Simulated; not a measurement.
# Hypothetical diamond Mg, thickness series

The reference is Mg in the diamond structure (space group Fd-3m, No. 227; a = 6.7831 Å; a hypothetical phase, not in the database extracts checked). Axes: x, y, z lie along the cube axes.

Free-standing slabs (2 atom(s) a layer) normal to [110] with 15 Å of vacuum; in-plane cell held at bulk, atoms relaxed within the symmetry of the cut slab. The slabs of 4, 6 and 7 layers collapsed into flatter, denser structures, while those of 2, 3 and 5 layers stayed close to the diamond stacking, so the rows are not one structure at growing thickness. The slabs' gaps are read on a 10 × 7 × 1 k-mesh.

Level of theory: PBEsol, without spin-orbit coupling.

| variant | shortest interatomic distance | band gap | thickness between the outermost nuclei |
|---|---|---|---|
| base | 2.937 Å | zero | – |
| 1 layer | ? | 0.16 eV | – |
| 2 layers | 2.997 Å | zero | 2.57 Å |
| 3 layers | ? | zero | 4.77 Å |
| 4 layers | ? | zero | 5.18 Å |
| 5 layers | ? | zero | 10.02 Å |
| 6 layers | 2.762 Å | zero | 7.71 Å |
| 7 layers | 2.990 Å | zero | 9.00 Å |

### Question
What belongs in the blanks?

### Answer

- 1 layer, shortest interatomic distance: 3.411 Å
- 3 layers, shortest interatomic distance: 2.911 Å
- 4 layers, shortest interatomic distance: 2.529 Å
- 5 layers, shortest interatomic distance: 2.959 Å

Whether these cells are dynamically stable was not tested.
